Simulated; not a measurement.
Neutral Ru interstitial in corundum, relaxed without spin polarisation from a distorted start; a magnetic state, not tried here, could lie lower. All values below come from PBE, PAW (plane waves to 420 eV).

Input:

Input:
```yaml
crystal:
  lattice:
    - [9.6175026, 0.0, 0.0]
    - [-4.8087513, 8.32900158, 0.00000032]
    - [0.0, -0.0000005, 13.12509589]
  atoms:
    - { symbol: Al, position: [-0.0081836661, 0.0044988406, 0.17075415] }
    - { symbol: Al, position: [0.0003266535, 0.0005627493, 0.3635978305] }
    - { symbol: Al, position: [0.0004157116, -0.0001012024, 0.6368515934] }
    - { symbol: Al, position: [0.0118107924, 0.0021049856, 0.8290160037] }
    - { symbol: Al, position: [0.171532375, 0.3445144087, 0.0177336768] }
    - { symbol: Al, position: [0.1678666169, 0.3366703005, 0.3158809876] }
    - { symbol: Al, position: [0.1691613697, 0.3351224979, 0.5193014027] }
    - { symbol: Al, position: [0.1701980979, 0.3403828891, 0.8155176294] }
    - { symbol: Al, position: [0.3312523444, 0.1689155352, 0.185644895] }
    - { symbol: Al, position: [0.3365356312, 0.1683079146, 0.481398672] }
    - { symbol: Al, position: [0.337361369, 0.1676485626, 0.6843572488] }
    - { symbol: Al, position: [0.3448429422, 0.1742344774, 0.9790129043] }
    - { symbol: O, position: [-0.0087581272, 0.1536710955, 0.2561145556] }
    - { symbol: O, position: [0.0012241836, 0.3465860961, 0.7498599853] }
    - { symbol: O, position: [0.0090957079, 0.1909832, 0.9139839747] }
    - { symbol: O, position: [0.0145881793, 0.3353002825, 0.4178579662] }
    - { symbol: O, position: [0.154315727, 0.0006729201, 0.2541767597] }
    - { symbol: O, position: [0.1548346258, 0.1587884213, 0.7475324791] }
    - { symbol: O, position: [0.1683740907, 0.1826182637, 0.4187296026] }
    - { symbol: O, position: [0.1685590202, 0.4893435366, 0.9167156357] }
    - { symbol: O, position: [0.1831161002, 0.0146655706, 0.5815561126] }
    - { symbol: O, position: [0.1910325606, 0.1800646894, 0.087604694] }
    - { symbol: O, position: [0.3205990047, 0.3362729557, 0.9135966295] }
    - { symbol: O, position: [0.3196448035, 0.4864763708, 0.4167326823] }
    - { symbol: O, position: [0.3295377585, 0.0146836657, 0.0852437144] }
    - { symbol: O, position: [0.335699793, 0.3205659085, 0.5829122161] }
    - { symbol: O, position: [0.3519796443, 0.0002565144, 0.7466885282] }
    - { symbol: O, position: [0.3451505217, 0.3467999342, 0.2506889532] }
    - { symbol: O, position: [0.4879048601, 0.1676858105, 0.5829687506] }
    - { symbol: O, position: [0.4853147079, 0.3231297815, 0.0848446214] }
    - { symbol: Al, position: [-0.0002009188, 0.5000232139, 0.1487554778] }
    - { symbol: Al, position: [-0.0007115059, 0.5010254822, 0.353310438] }
    - { symbol: Al, position: [0.0017496934, 0.5003058202, 0.6471506672] }
    - { symbol: Al, position: [0.0008723438, 0.500519757, 0.8517498148] }
    - { symbol: Al, position: [0.1763617404, 0.8332748226, 0.0147017431] }
    - { symbol: Al, position: [0.1667746015, 0.8331513663, 0.3150955911] }
    - { symbol: Al, position: [0.1683448912, 0.8319543886, 0.5193036826] }
    - { symbol: Al, position: [0.1716488768, 0.8303858516, 0.8090782451] }
    - { symbol: Al, position: [0.3319891566, 0.6671704756, 0.1856740357] }
    - { symbol: Al, position: [0.3333112767, 0.6669091592, 0.4809135307] }
    - { symbol: Al, position: [0.3357046696, 0.6671245906, 0.6850175109] }
    - { symbol: Al, position: [0.335518743, 0.6663842719, 0.9812327964] }
    - { symbol: O, position: [-0.0002882988, 0.6543221147, 0.2507559466] }
    - { symbol: O, position: [0.0042404961, 0.8461511874, 0.7420261432] }
    - { symbol: O, position: [0.0169743557, 0.681465161, 0.912619854] }
    - { symbol: O, position: [0.0139126837, 0.833325841, 0.4188626325] }
    - { symbol: O, position: [0.1516757217, 0.4999812427, 0.2503847882] }
    - { symbol: O, position: [0.1550843682, 0.6510889767, 0.7488017106] }
    - { symbol: O, position: [0.1661234835, 0.6804718511, 0.4170206674] }
    - { symbol: O, position: [0.1916312481, 0.9945663462, 0.9039563156] }
    - { symbol: O, position: [0.1816779621, 0.5144692497, 0.5835626088] }
    - { symbol: O, position: [0.1803143747, 0.6651227665, 0.082912308] }
    - { symbol: O, position: [0.3241773359, 0.8309026752, 0.9158935995] }
    - { symbol: O, position: [0.3187905205, 0.9859299542, 0.4168255873] }
    - { symbol: O, position: [0.3348258119, 0.5155955398, 0.0836775714] }
    - { symbol: O, position: [0.3344907867, 0.8193891296, 0.5826533548] }
    - { symbol: O, position: [0.3494406045, 0.5016286105, 0.7497331959] }
    - { symbol: O, position: [0.3443138677, 0.8467201924, 0.2500493108] }
    - { symbol: O, position: [0.486543129, 0.6662062081, 0.5838656765] }
    - { symbol: O, position: [0.4829777697, 0.8193780867, 0.0843835709] }
    - { symbol: Al, position: [0.4979299764, 0.0009344711, 0.149174819] }
    - { symbol: Al, position: [0.4994046941, 0.0011054898, 0.3534363937] }
    - { symbol: Al, position: [0.5011865557, -0.0001852816, 0.647357838] }
    - { symbol: Al, position: [0.5027121357, 0.0000539116, 0.8516682915] }
    - { symbol: Al, position: [0.6653862689, 0.3341181996, 0.0195552687] }
    - { symbol: Al, position: [0.6644887461, 0.3331476035, 0.3161597405] }
    - { symbol: Al, position: [0.6683047773, 0.3342975133, 0.5190242609] }
    - { symbol: Al, position: [0.6683779941, 0.3336385765, 0.8146574148] }
    - { symbol: Al, position: [0.8286535704, 0.1722572552, 0.1911867267] }
    - { symbol: Al, position: [0.8326748387, 0.1690106809, 0.4814334109] }
    - { symbol: Al, position: [0.8348670649, 0.1672289302, 0.6850635148] }
    - { symbol: Al, position: [0.8235647194, 0.1664890835, 0.9841449719] }
    - { symbol: O, position: [0.4979345118, 0.153861578, 0.2506445228] }
    - { symbol: O, position: [0.5012541874, 0.346619991, 0.7499341582] }
    - { symbol: O, position: [0.5178684256, 0.1806463007, 0.9163386753] }
    - { symbol: O, position: [0.5133692621, 0.3343329846, 0.4167647684] }
    - { symbol: O, position: [0.6496511425, 0.0013260186, 0.2544178411] }
    - { symbol: O, position: [0.6563473574, 0.1529808392, 0.7509627176] }
    - { symbol: O, position: [0.6660110398, 0.1813299993, 0.4172608712] }
    - { symbol: O, position: [0.6652106766, 0.4842704329, 0.9168573403] }
    - { symbol: O, position: [0.6816216868, 0.013929668, 0.5841681177] }
    - { symbol: O, position: [0.6761863253, 0.1700776243, 0.0846663982] }
    - { symbol: O, position: [0.82096193, 0.3365350336, 0.9175590751] }
    - { symbol: O, position: [0.8190559977, 0.4868679289, 0.4175481621] }
    - { symbol: O, position: [0.8084102558, 0.0069263914, 0.098120401] }
    - { symbol: O, position: [0.8347692618, 0.3201733209, 0.584077323] }
    - { symbol: O, position: [0.8467829535, -0.0055956085, 0.7490266204] }
    - { symbol: O, position: [0.8450923209, 0.3490711597, 0.2514746277] }
    - { symbol: O, position: [0.9878992008, 0.1680609042, 0.5817219076] }
    - { symbol: O, position: [0.98285646, 0.3182731503, 0.082730525] }
    - { symbol: Al, position: [0.5001132507, 0.5008366387, 0.1485589448] }
    - { symbol: Al, position: [0.4992793286, 0.5002805663, 0.3529672521] }
    - { symbol: Al, position: [0.50142171, 0.5006954909, 0.6477018068] }
    - { symbol: Al, position: [0.501563518, 0.5007732935, 0.85183959] }
    - { symbol: Al, position: [0.6616164347, 0.8273504837, 0.0210592417] }
    - { symbol: Al, position: [0.6626631853, 0.8329713279, 0.3165225282] }
    - { symbol: Al, position: [0.6643244272, 0.8327341493, 0.519504373] }
    - { symbol: Al, position: [0.6673292036, 0.8299995828, 0.813036149] }
    - { symbol: Al, position: [0.8345262483, 0.6663877774, 0.1868895936] }
    - { symbol: Al, position: [0.8313892115, 0.6649562215, 0.4810015298] }
    - { symbol: Al, position: [0.8331850866, 0.6637232687, 0.6846552508] }
    - { symbol: Al, position: [0.8353642501, 0.6575962701, 0.9829005823] }
    - { symbol: O, position: [0.4988873436, 0.6540325404, 0.2502510814] }
    - { symbol: O, position: [0.5027824053, 0.8471210096, 0.7494142911] }
    - { symbol: O, position: [0.5143506223, 0.6790518851, 0.9175014786] }
    - { symbol: O, position: [0.5125639033, 0.8327845671, 0.4178818276] }
    - { symbol: O, position: [0.6510108829, 0.4997262639, 0.2506179049] }
    - { symbol: O, position: [0.655238613, 0.6538734969, 0.7498513434] }
    - { symbol: O, position: [0.6654383488, 0.6796624028, 0.4175754363] }
    - { symbol: O, position: [0.6681200329, 0.9887070915, 0.9174136375] }
    - { symbol: O, position: [0.6811219309, 0.5131559896, 0.5839571475] }
    - { symbol: O, position: [0.6845922179, 0.6713914875, 0.084432667] }
    - { symbol: O, position: [0.8162906954, 0.8235990116, 0.9161036983] }
    - { symbol: O, position: [0.8182715156, 0.986904819, 0.4189110404] }
    - { symbol: O, position: [0.8319426921, 0.5108565121, 0.0840663134] }
    - { symbol: O, position: [0.8325974621, 0.8184491962, 0.581333413] }
    - { symbol: O, position: [0.8486287423, 0.4996439472, 0.7504939471] }
    - { symbol: O, position: [0.841340592, 0.8425180587, 0.2536012734] }
    - { symbol: O, position: [0.9862971107, 0.6655169762, 0.5828841278] }
    - { symbol: O, position: [0.9860047405, 0.8070126587, 0.085661711] }
    - { symbol: Ru, position: [0.0030289038, 0.0046585142, 0.0002649477] }
  host:
    repeats: [2, 2, 1]
    atoms:
      - { symbol: Al, position: [0.0, 0.0, 0.1478661] }
      - { symbol: Al, position: [0.0, 0.0, 0.3521339] }
      - { symbol: Al, position: [0.0, 0.0, 0.6478661] }
      - { symbol: Al, position: [0.0, 0.0, 0.8521339] }
      - { symbol: Al, position: [0.3333333, 0.6666667, 0.0188005] }
      - { symbol: Al, position: [0.3333333, 0.6666667, 0.3145328] }
      - { symbol: Al, position: [0.3333333, 0.6666667, 0.5188005] }
      - { symbol: Al, position: [0.3333333, 0.6666667, 0.8145328] }
      - { symbol: Al, position: [0.6666667, 0.3333333, 0.1854672] }
      - { symbol: Al, position: [0.6666667, 0.3333333, 0.4811995] }
      - { symbol: Al, position: [0.6666667, 0.3333333, 0.6854672] }
      - { symbol: Al, position: [0.6666667, 0.3333333, 0.9811995] }
      - { symbol: O, position: [0.0, 0.3061955, 0.25] }
      - { symbol: O, position: [0.0, 0.6938045, 0.75] }
      - { symbol: O, position: [0.0271378, 0.3604711, 0.9166667] }
      - { symbol: O, position: [0.0271378, 0.6666667, 0.4166667] }
      - { symbol: O, position: [0.3061955, 0.0, 0.25] }
      - { symbol: O, position: [0.3061955, 0.3061955, 0.75] }
      - { symbol: O, position: [0.3333333, 0.3604711, 0.4166667] }
      - { symbol: O, position: [0.3333333, 0.9728622, 0.9166667] }
      - { symbol: O, position: [0.3604711, 0.0271378, 0.5833333] }
      - { symbol: O, position: [0.3604711, 0.3333333, 0.0833333] }
      - { symbol: O, position: [0.6395289, 0.6666667, 0.9166667] }
      - { symbol: O, position: [0.6395289, 0.9728622, 0.4166667] }
      - { symbol: O, position: [0.6666667, 0.0271378, 0.0833333] }
      - { symbol: O, position: [0.6666667, 0.6395289, 0.5833333] }
      - { symbol: O, position: [0.6938045, 0.0, 0.75] }
      - { symbol: O, position: [0.6938045, 0.6938045, 0.25] }
      - { symbol: O, position: [0.9728622, 0.3333333, 0.5833333] }
      - { symbol: O, position: [0.9728622, 0.6395289, 0.0833333] }
basis:
  ecutwfc: 420
  ecutrho_ratio: 4
  xc_grid: 2
kpoints:
  mp_grid: { grid: [2, 2, 2] }
hamiltonian:
  xc: pbe
  dispersion: none
  pseudopotentials: { kind: paw }
scf:
  n_extra_bands: 23
  occupations: { method: fermi_dirac, width: 0.01 }
relax:
  f_tol: 0.02
  max_steps: 90
checkpoint:
  write: qp0m0.run
  write_every: 1000
output:
  forces: true
```

Program output, shortened and rounded:

```
Relaxation: its limit of steps is 90 (relax.max_steps)
WARN dft: RAYON_NUM_THREADS=8 ignored (pool sized by the plan → 8); use --threads N
Pseudopotentials: kind: paw
Pseudopotential: Al, paw, valence charge 3
Pseudopotential: O, paw, valence charge 6
Pseudopotential: Ru, paw, valence charge 16
Functional definition: PBE
Crystal: 121 atoms, lattice volume = 1051.375 Å³
Basis set: ecut = 420 eV, 20497 PW (Γ), exchange–correlation on 144×144×180 points (8 copies of the dense FFT grid, shifted against one another)
Bands: 319, of which v1, the nominal top of the filled ones, is band 296 counted from 1 (295 counted from 0)
Symmetry: 1 space group operations
Space group: P1 (ITA 1), of the structure as read, at distance tolerance 1.0e-4 Å
k-points: 8
Initial density: superposition of atomic densities (neutral atoms: chi_scale 0, normalization atom), corrected by the library's trained network
Initial wavefunctions: pseudopotential atomic-orbital guess
Eigensolver: davidson
Functional: x = pbe(κ = 0.804, μ = 0.219515), c = pbe(β = 0.066725)
SCF iter   1: F=—  HF=-72703.213407 eV  |F-HF|=—  |Δ(HF+E_count)|=         —  Δρ=2.52e-2  dr2=7.79e0  ethr=1.77e-3  ⟨swp⟩=6.8  Hψ=12013  notcnv=0  defer=1
all-band conjugate gradients solve this SCF's bands
preconditioner: auto → Resta (q_TF=auto, 2.479 Å⁻¹)
SCF iter   2: F=—  HF=-72701.790853 eV  |F-HF|=—  |Δ(HF+E_count)|=    1.42e0  Δρ=1.16e-2  dr2=1.68e0  ethr=1.32e-3  ⟨swp⟩=3.0  Hψ=5618  notcnv=0  defer=146
SCF iter   3: F=—  HF=-72701.629599 eV  |F-HF|=—  |Δ(HF+E_count)|=   1.61e-1  Δρ=7.70e-3  dr2=6.19e-1  ethr=2.84e-4  ⟨swp⟩=3.4  Hψ=5616  notcnv=0  defer=143
SCF iter   4: F=—  HF=-72701.672808 eV  |F-HF|=—  |Δ(HF+E_count)|=   4.32e-2  Δρ=1.01e-2  dr2=1.92e0  ethr=1.05e-4  ⟨swp⟩=3.1  Hψ=5611  notcnv=0  defer=139  recentre
SCF iter   5: F=—  HF=-72701.515226 eV  |F-HF|=—  |Δ(HF+E_count)|=   1.58e-1  Δρ=2.88e-3  dr2=6.98e-2  ethr=1.05e-4  ⟨swp⟩=3.6  Hψ=5643  notcnv=0  defer=122
SCF iter   6: F=—  HF=-72701.502656 eV  |F-HF|=—  |Δ(HF+E_count)|=   1.26e-2  Δρ=1.20e-3  dr2=1.22e-2  ethr=1.18e-5  ⟨swp⟩=3.2  Hψ=4908  notcnv=0  defer=122
SCF iter   7: F=—  HF=-72701.502768 eV  |F-HF|=—  |Δ(HF+E_count)|=   1.12e-4  Δρ=1.53e-3  dr2=5.68e-2  ethr=2.07e-6  ⟨swp⟩=2.1  Hψ=4854  notcnv=0  defer=122  recentre
SCF iter   8: F=—  HF=-72701.501507 eV  |F-HF|=—  |Δ(HF+E_count)|=   1.26e-3  Δρ=1.00e-4  dr2=2.08e-4  ethr=2.07e-6  ⟨swp⟩=2.0  Hψ=2453  notcnv=0  defer=122
[...]
--- Relaxed structure (14 steps of the walk, 12 accepted, 0 SCFs on fresh bases) ---
  F+E_penalty+E_count = -72702.96675519 eV   max|allowed force component| = 1.659e-2 eV/Å
  atoms:
    - { symbol: Al, position: [-0.026715, 0.003818, 0.170455] }
    - { symbol: Al, position: [-0.000588, 0.000390, 0.362006] }
    - { symbol: Al, position: [0.000971, 0.000641, 0.638823] }
    - { symbol: Al, position: [0.014266, 0.004709, 0.831659] }
    - { symbol: Al, position: [0.170053, 0.340245, 0.019933] }
    - { symbol: Al, position: [0.165790, 0.336357, 0.316080] }
    - { symbol: Al, position: [0.168286, 0.335381, 0.519519] }
    - { symbol: Al, position: [0.173231, 0.338951, 0.813740] }
    - { symbol: Al, position: [0.330242, 0.166389, 0.184373] }
    - { symbol: Al, position: [0.335315, 0.168581, 0.481509] }
    - { symbol: Al, position: [0.336910, 0.166505, 0.685173] }
    - { symbol: Al, position: [0.334596, 0.164142, 0.974146] }
    - { symbol: O, position: [-0.009926, 0.157097, 0.257506] }
    - { symbol: O, position: [0.002928, 0.347310, 0.750897] }
    - { symbol: O, position: [0.017088, 0.181722, 0.920620] }
    - { symbol: O, position: [0.013320, 0.336112, 0.418027] }
    - { symbol: O, position: [0.145626, 0.001845, 0.252637] }
    - { symbol: O, position: [0.153254, 0.162464, 0.739609] }
    - { symbol: O, position: [0.166568, 0.182188, 0.418769] }
    - { symbol: O, position: [0.169663, 0.488279, 0.916392] }
    - { symbol: O, position: [0.182215, 0.014253, 0.581052] }
    - { symbol: O, position: [0.195237, 0.185117, 0.088103] }
    - { symbol: O, position: [0.322425, 0.336818, 0.914703] }
    - { symbol: O, position: [0.318603, 0.487286, 0.417116] }
    - { symbol: O, position: [0.334837, 0.014186, 0.082623] }
    - { symbol: O, position: [0.336069, 0.321475, 0.582338] }
    - { symbol: O, position: [0.357105, -0.002778, 0.740395] }
    - { symbol: O, position: [0.344864, 0.347653, 0.251499] }
    - { symbol: O, position: [0.488780, 0.168454, 0.581820] }
    - { symbol: O, position: [0.487851, 0.322177, 0.082799] }
    - { symbol: Al, position: [-0.000802, 0.500232, 0.148248] }
    - { symbol: Al, position: [-0.001838, 0.501305, 0.353237] }
    - { symbol: Al, position: [0.002160, 0.500923, 0.647951] }
    - { symbol: Al, position: [0.002398, 0.500576, 0.852138] }
    - { symbol: Al, position: [0.170953, 0.830300, 0.019776] }
    - { symbol: Al, position: [0.163683, 0.834173, 0.313967] }
    - { symbol: Al, position: [0.167445, 0.832134, 0.518506] }
    - { symbol: Al, position: [0.174822, 0.835098, 0.809265] }
    - { symbol: Al, position: [0.331590, 0.666749, 0.185593] }
    - { symbol: Al, position: [0.331986, 0.666567, 0.481448] }
    - { symbol: Al, position: [0.337804, 0.668621, 0.684934] }
    - { symbol: Al, position: [0.336686, 0.668247, 0.981199] }
    - { symbol: O, position: [-0.002866, 0.651684, 0.252430] }
    - { symbol: O, position: [0.003182, 0.846627, 0.743023] }
    - { symbol: O, position: [0.019293, 0.683379, 0.913858] }
    - { symbol: O, position: [0.012009, 0.832452, 0.418649] }
    - { symbol: O, position: [0.150968, 0.500202, 0.250416] }
    - { symbol: O, position: [0.156674, 0.652912, 0.748452] }
    - { symbol: O, position: [0.165765, 0.680814, 0.417041] }
    - { symbol: O, position: [0.205575, 1.014064, 0.877128] }
    - { symbol: O, position: [0.181499, 0.513729, 0.583747] }
    - { symbol: O, position: [0.180319, 0.662775, 0.082977] }
    - { symbol: O, position: [0.323751, 0.834160, 0.915960] }
    - { symbol: O, position: [0.317513, 0.986681, 0.416607] }
    - { symbol: O, position: [0.335550, 0.516239, 0.083795] }
    - { symbol: O, position: [0.335239, 0.818931, 0.581665] }
    - { symbol: O, position: [0.351531, 0.502989, 0.749535] }
    - { symbol: O, position: [0.342108, 0.846410, 0.249831] }
    - { symbol: O, position: [0.487344, 0.666438, 0.583864] }
    - { symbol: O, position: [0.482176, 0.818422, 0.084090] }
    - { symbol: Al, position: [0.497665, -0.000165, 0.148633] }
    - { symbol: Al, position: [0.496712, 0.000780, 0.353223] }
    - { symbol: Al, position: [0.503325, 0.000900, 0.645593] }
    - { symbol: Al, position: [0.504571, 0.000291, 0.850326] }
    - { symbol: Al, position: [0.663016, 0.332343, 0.019142] }
    - { symbol: Al, position: [0.662115, 0.333430, 0.316098] }
    - { symbol: Al, position: [0.668009, 0.334791, 0.519385] }
    - { symbol: Al, position: [0.670016, 0.332804, 0.814900] }
    - { symbol: Al, position: [0.821054, 0.171397, 0.189694] }
    - { symbol: Al, position: [0.832685, 0.168846, 0.481564] }
    - { symbol: Al, position: [0.836280, 0.168070, 0.685875] }
    - { symbol: Al, position: [0.830156, 0.167027, 0.986267] }
    - { symbol: O, position: [0.495078, 0.153350, 0.251725] }
    - { symbol: O, position: [0.502318, 0.346654, 0.749859] }
    - { symbol: O, position: [0.519811, 0.180949, 0.915398] }
    - { symbol: O, position: [0.513050, 0.335031, 0.417034] }
    - { symbol: O, position: [0.645495, 0.001322, 0.256071] }
    - { symbol: O, position: [0.658457, 0.154336, 0.750043] }
    - { symbol: O, position: [0.665262, 0.181460, 0.417989] }
    - { symbol: O, position: [0.668306, 0.484693, 0.916469] }
    - { symbol: O, position: [0.681934, 0.014314, 0.583530] }
    - { symbol: O, position: [0.673732, 0.172455, 0.086041] }
    - { symbol: O, position: [0.823483, 0.334172, 0.917179] }
    - { symbol: O, position: [0.818066, 0.486985, 0.418028] }
    - { symbol: O, position: [0.797655, 0.014220, 0.097927] }
    - { symbol: O, position: [0.834562, 0.320758, 0.584079] }
    - { symbol: O, position: [0.849870, -0.000564, 0.749132] }
    - { symbol: O, position: [0.843523, 0.349910, 0.252720] }
    - { symbol: O, position: [0.985550, 0.167471, 0.581146] }
    - { symbol: O, position: [0.985125, 0.319187, 0.085243] }
    - { symbol: Al, position: [0.498825, 0.498664, 0.148193] }
    - { symbol: Al, position: [0.498028, 0.500463, 0.352311] }
    - { symbol: Al, position: [0.500961, 0.499882, 0.648287] }
    - { symbol: Al, position: [0.504137, 0.501612, 0.852415] }
    - { symbol: Al, position: [0.665457, 0.832285, 0.023222] }
    - { symbol: Al, position: [0.659954, 0.832510, 0.317512] }
    - { symbol: Al, position: [0.664879, 0.832854, 0.519559] }
    - { symbol: Al, position: [0.669970, 0.833850, 0.816533] }
    - { symbol: Al, position: [0.829988, 0.663192, 0.186901] }
    - { symbol: Al, position: [0.830994, 0.665660, 0.481694] }
    - { symbol: Al, position: [0.834172, 0.665372, 0.684901] }
    - { symbol: Al, position: [0.836085, 0.657899, 0.982499] }
    - { symbol: O, position: [0.497418, 0.653756, 0.251231] }
    - { symbol: O, position: [0.505293, 0.846615, 0.750119] }
    - { symbol: O, position: [0.516644, 0.680898, 0.917741] }
    - { symbol: O, position: [0.511290, 0.833439, 0.418029] }
    - { symbol: O, position: [0.650506, 0.499890, 0.251508] }
    - { symbol: O, position: [0.656801, 0.654074, 0.751107] }
    - { symbol: O, position: [0.663650, 0.679598, 0.418105] }
    - { symbol: O, position: [0.671089, 0.986244, 0.917304] }
    - { symbol: O, position: [0.681235, 0.514305, 0.584246] }
    - { symbol: O, position: [0.680536, 0.666044, 0.086078] }
    - { symbol: O, position: [0.820105, 0.823513, 0.919025] }
    - { symbol: O, position: [0.817398, 0.986333, 0.419167] }
    - { symbol: O, position: [0.829419, 0.505937, 0.084294] }
    - { symbol: O, position: [0.832480, 0.819354, 0.581674] }
    - { symbol: O, position: [0.849694, 0.500520, 0.750109] }
    - { symbol: O, position: [0.839428, 0.842407, 0.256055] }
    - { symbol: O, position: [0.986887, 0.666027, 0.582990] }
    - { symbol: O, position: [0.986355, 0.792168, 0.087727] }
    - { symbol: Ru, position: [0.023781, -0.009056, 0.008343] }
```
